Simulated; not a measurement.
Consider BaTe in the rock salt structure (space group Fm-3m, No. 225; a = 7.0647 Å).

(Cell as relaxed with PBE.)

Levels (PAW): PBE (420 eV, scalar-relativistic without spin-orbit coupling); PBEsol (420 eV, spin-orbit coupling left out).

Each level relaxes its own structure.

| quantity | PBE | PBEsol |
|---|---|---|
| volume per atom | 44.08 Å³ | 41.81 Å³ |
| lattice parameter a | 7.065 Å | 6.941 Å |
| band gap | 1.66 eV | 1.46 eV |
| gap character | indirect, Γ → X | indirect, Γ → X |
| electron mass | 1.3 mₑ along k, 0.28 mₑ across | 1.3 mₑ along k, 0.26 mₑ across |
| hole mass (degenerate bands, along [100]) | 0.16, 1.3, 1.3 mₑ | 0.15, 1.2, 1.2 mₑ |

PBE's volume per atom lies 2.27 Å³ above PBEsol's (5.4 %); PBE's lattice parameter a lies 0.1233 Å above PBEsol's (1.8 %); PBE's band gap lies 0.193 eV above PBEsol's; the two agree on the gap character. Neither level is exact; PBEsol is the comparison here, not a measurement.

With Te present, leaving out spin-orbit coupling can change the band edges. Effective masses come from finite differences of ±0.01 Å⁻¹. Along k means along the line from Γ to the band edge. Whether these cells are dynamically stable was not tested.
